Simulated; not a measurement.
Gap of an H-capped Ge nanowire along [112], 10 atoms a period besides the caps at several levels, all on one geometry.

Levels: PBE (plane waves to 420 eV, PAW); PBE with spin-orbit coupling; r2SCAN (plane waves to 500 eV, PAW); HSE06. Unmarked values and the geometry are of the first. Mesh 1×1×6. No spin polarisation. Isolated but for its images some 11 Å away. An idealised model, cut from the bulk lattice. One short period constrains its shape; lower forms weren't sought. Values not marked SOC lack spin–orbit coupling. HSE06 ran on a 1×1×3 mesh and at PBE's edge points.

```
level    gap (eV)
-------  --------
PBE          3.23
PBE+SOC      3.22
r2SCAN        ___
HSE06        4.07
```

Fill in the missing entries.


- r2SCAN, gap (eV): 3.60
